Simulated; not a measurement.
Take BaZrO3 in the cubic perovskite structure (space group Pm-3m, No. 221; a = 4.181 Å) as the base. Axes: x, y, z lie along the cube axes.

The values are results of PBEsol (PAW; 420 eV plane waves; spin-orbit coupling left out), not measurements.

Strains are applied to the cell and any free atomic positions relax; under biaxial strain the out-of-plane vector relaxes too.

One change was made to it. Results:

```tsv
quantity	base	after
energy relative to the base (free energy F)	0 meV/atom	+11 meV/atom
pressure (mean of the normal stresses, compression positive)	-0.01 GPa	4.20 GPa
```

Problem. Name the change that was made.
A. biaxial strain −1.50 %, plane normal [111], relaxed out of plane
B. biaxial strain −2.00 %, plane normal [111], relaxed out of plane
C. biaxial strain −1.00 %, plane normal [111], relaxed out of plane
D. biaxial strain −2.50 %, plane normal [111], relaxed out of plane

Solution. B, biaxial strain −2.00 %, plane normal [111], relaxed out of plane. For comparison, the energy relative to the base in the other runs: biaxial strain −1.50 %, plane normal [111], relaxed out of plane gives +6.3 meV/atom; biaxial strain −1.00 %, plane normal [111], relaxed out of plane gives +2.7 meV/atom; biaxial strain −2.50 %, plane normal [111], relaxed out of plane gives +18 meV/atom.

No phonon test of stability was made.
